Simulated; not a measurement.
System: spinel GeNi2O4. Method: BLYP (PAW).

Numerical settings: plane-wave cutoff 520 eV, 12×12×12 k mesh, Fermi–Dirac smearing 0.05 eV, spin-polarised start, scalar-relativistic PAW data made under PBE.

Response to compression and expansion:

```json
[
 {"V (Å³/atom)": "10.204", "P (GPa)": "7.49", "direct gap at Γ (eV)": "1.275", "smallest gap on the k mesh (eV)": "0.841"},
 {"V (Å³/atom)": "10.416", "P (GPa)": "3.53", "direct gap at Γ (eV)": "1.209", "smallest gap on the k mesh (eV)": "0.842"},
 {"V (Å³/atom)": "10.629", "P (GPa)": "0.00", "direct gap at Γ (eV)": "1.146", "smallest gap on the k mesh (eV)": "0.841"},
 {"V (Å³/atom)": "10.842", "P (GPa)": "-3.16", "direct gap at Γ (eV)": "1.086", "smallest gap on the k mesh (eV)": "0.839"},
 {"V (Å³/atom)": "11.054", "P (GPa)": "-5.97", "direct gap at Γ (eV)": "1.030", "smallest gap on the k mesh (eV)": "0.837"}
]
```

The fundamental gap (0.84 eV at the equilibrium volume, on the SCF mesh) lies elsewhere than Γ–Γ.

Note: the magnetic order was assumed to be ferromagnetic (all Ni moments parallel), not searched for or taken from measurement, while the real compound orders antiferromagnetically at low temperature; the relaxation could not lower the start's symmetry, so the cell can be a saddle point above a distorted one.

Spin–orbit coupling is not included.
